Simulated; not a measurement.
Substrate model: Si(100) 2x1 dimer surface, one row of 4 dimers, 5 layers, bottom layer H-capped and fixed, every top atom capped by H; cell 7.7 x 15.3 Å; two neighbouring H replaced by OH; about 5 Å thick over the host's atoms, 24 atoms held; the lower dihydride is canted and the layers over it are shifted sideways by a few tenths of an Å, alike in all states. All values below come from PBE-D3(BJ) (plane waves to 420 eV, PAW). k mesh 2 x 1 x 1. The slab states were run without spin polarisation. Results hold for this slab, coverage and mesh. Each barrier is the saddle point's height over the relaxed start (climbing-image NEB, finished by a saddle search where needed); no vibrational corrections are included. A partial Hessian shows a single imaginary mode at the top, within the atoms moved. The ends were relaxed from one prepared geometry each.

The reaction: BCl3 exchanges a ligand with a surface O-H group and HCl forms. Bonds to break: O(62)-H(63), B(a0)-Cl(a1). Bonds to form or keep: O(62)-B(a0), H(63)-Cl(a1).

Relaxed start, atoms near the reaction:

```csv
atom,x (Å),y (Å),z (Å)
Si(3),4.061,4.456,7.628
Si(7),4.725,6.335,6.378
H(31),4.598,4.429,9.023
Si(32),1.702,8.323,7.557
Si(34),4.072,8.309,7.417
Si(35),4.071,12.155,7.627
Si(38),4.729,10.277,6.370
H(61),4.614,12.137,9.022
O(62),4.290,8.318,9.186
H(63),3.395,8.353,9.644
O(64),1.691,8.365,9.245
H(65),0.853,8.643,9.676
B(a0),5.538,8.215,10.048
Cl(a1),4.990,8.115,11.774
Cl(a2),6.493,6.726,9.486
Cl(a3),6.563,9.756,9.710
```

### Question
Predict the barrier and the reaction energy of this step.

### Answer
Barrier 0.97 eV forward and 0.90 eV back, reaction energy +0.07 eV (the top comes from a saddle search started at the highest image of an unfinished band).

### Question
How long are the bonds that change, at the top of the path?

### Answer
| pair | start (Å) | top (Å) | end (Å) |
|---|---|---|---|
| O(62)-H(63) | 1.01 | 1.33 | 3.02 |
| O(62)-B(a0) | 1.52 | 1.44 | 1.33 |
| H(63)-Cl(a1) | 2.67 | 1.50 | 1.33 |
| B(a0)-Cl(a1) | 1.81 | 2.15 | 3.44 |
